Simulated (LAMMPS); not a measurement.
Pressure dependence of liquid Si at 2190 K, started from the melt.

Computed with classical MD, pair style tersoff/mod, file Si.tersoff.mod (LAMMPS).

```csv
P (GPa),state,volume,coordination number,self-diffusion coefficient of Si (not corrected for cell size)
0,liquid,18.23 ± 0.01 Å³/atom,6.27 (counted to 3.10 Å),(1.678 ± 0.003) × 10^-4 cm²/s
2,liquid,17.231 ± 0.010 Å³/atom,6.58 (counted to 3.06 Å),(1.89 ± 0.04) × 10^-4 cm²/s
5,liquid,16.321 ± 0.006 Å³/atom,7.68 (counted to 3.14 Å),(1.93 ± 0.04) × 10^-4 cm²/s
```

Caution (rows 2; 5): a run this short can hold a crystal over, or a liquid under, the potential's own melting point, which these runs don't give.

Estimate the liquid's isothermal bulk modulus at zero pressure. A parabola P(ln V) through the three points gives −dP/d ln V = 25 GPa at zero pressure.

States go by the mean squared displacement: a species diffuses where it passes 1.5 Å², still rises and gives D over 1e-6 cm²/s; a crystal has left its structure where atoms lie 0.35 Å off their sites on average or a cubic box changes its shape by 3 %, or the axial ratios of another lie 8 % off the starting cell's, which the potential's own relaxation can also do.

Errors of D are the spread over four groups of atoms in one short run; a floor of about 5 %, a picked value, is safer.

Errors shown are sampling errors alone.
